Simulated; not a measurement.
Functionals compared on the (100) surface of TiAl3 in its 1x1 cell (cut with top plane 3 Al + Ti, bottom plane 3 Al + Ti), outermost plane spacing 1.92 Å in the ideal cut, in the program (plane waves, PAW). The structure was relaxed with PBE; the other rows are single points on it, each with its references at the same level. Cutoff 420 eV (500 eV for r2SCAN).

Model: 24-atom slab, Al18Ti6, 9.6 Å thick at the start (thin: gaps and levels are the slab's own), 10x5x1 mesh, Fermi-Dirac 0.1 eV, dipole correction, all atoms relaxed; symmetry of the start imposed; no spin, no spin-orbit, no U. These notes are the PBE run's.

```csv
functional,surface energy (J/m²),work function of the top face (eV),rough cost of the single point
PBE,1.80,4.34,–
LDA,2.06,4.52,around 120 core-seconds (rough)
PBEsol,1.99,4.39,around 120 core-seconds (rough)
RPBE,?,?,around 2.1 core-minutes (rough)
r2SCAN,1.97,4.40,about 4 core-minutes (a rough figure)
```

Q: What belongs in the gaps?

A: 
- RPBE, surface energy (J/m²): 1.67
- RPBE, work function of the top face (eV): 4.25

The program is an electronic-structure code.
